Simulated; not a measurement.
**A series of runs on CdIBr (R3m, 6 atoms in the cell)**

```
CdIBr
1.0
    2.08757     1.20526    13.54029
   -2.08757     1.20526    13.54029
    0.00000    -2.41052    13.54029
Cd I Br
2 2 2
Cartesian
  0.00000   0.00000  11.70003
  0.00000   0.00000  32.01521
  0.00000   0.00000  40.52609
  0.00000   0.00000   6.68173
  0.00000   0.00000  16.96339
  0.00000   0.00000  23.72514
```

Base run A: LDA (PW92), PAW files made with PBE, self-consistent single point.

Its settings: basis.ecutwfc = 420 eV; kpoints.mp_grid.grid = 6 6 6; kpoints.mp_grid.shift = 0.5 0.5 0.5; hamiltonian.xc = lda; hamiltonian.pseudopotentials = {kind: paw} (the program's default PAW files); scf.occupations.method = fixed.

The starting cell comes from a database of computed structures (which also holds hypothetical and non-ambient phases and stackings), without a prior relaxation at this level. Spin-orbit coupling is off. The program's pressure includes its estimate of the finite-basis (Pulay) stress. The shifted mesh does not hold Γ, so a gap read on it misses any band edge there.

ΔF is the free energy per atom less that of run A. 

The shift 0 0 0.5 (run I) breaks the threefold symmetry of the mesh and leaves out the whole line through Γ along the stacking axis, which the shift 0.5 0.5 0.5 still samples.

```
run  kpoints.mp_grid.grid, kpoints.mp_grid.shift  ΔF (meV/atom)  pressure (GPa)  largest force (eV/Å)  gap on the mesh (eV)  k-points
---  -------------------------------------------  -------------  --------------  --------------------  --------------------  --------
A                             6 6 6, 0.5 0.5 0.5           0.00           -2.81                 0.354                 1.917        28
B                                 3 3 3, default           37.7           -2.33                 0.351                 1.865         6
C                             3 3 3, 0.5 0.5 0.5           37.7           -2.33                 0.351                 1.952         6
D                                 4 4 4, default            6.7           -2.70                 0.355                 1.886        13
E                             4 4 4, 0.5 0.5 0.5            6.7           -2.70                 0.355                 1.936        10
F                                 5 5 5, default           1.17           -2.79                 0.355                 1.892        19
G                             5 5 5, 0.5 0.5 0.5           1.17           -2.79                 0.355                 1.924        19
H                                 6 6 6, default           0.00           -2.81                 0.354                 1.894        32
I                                 6 6 6, 0 0 0.5          -0.51           -2.82                 0.354                 2.222        63
```

Run I against A: The free energy is nearly the same (within 1 meV/atom), the pressure hardly changes (-2.81 to -2.82 GPa), the largest force stays at 0.354 eV/Å and the gap on the mesh goes from 1.917 to 2.222 eV. This rise comes from the choice of k-points and is no change in the crystal's true gap.

Run G against A: The free energy rises by 1.2 meV/atom, the pressure hardly changes (-2.81 to -2.79 GPa), the largest force moves little (0.354 to 0.355 eV/Å) and the gap on the mesh moves little (1.917 to 1.924 eV).

Keys are those of the program.
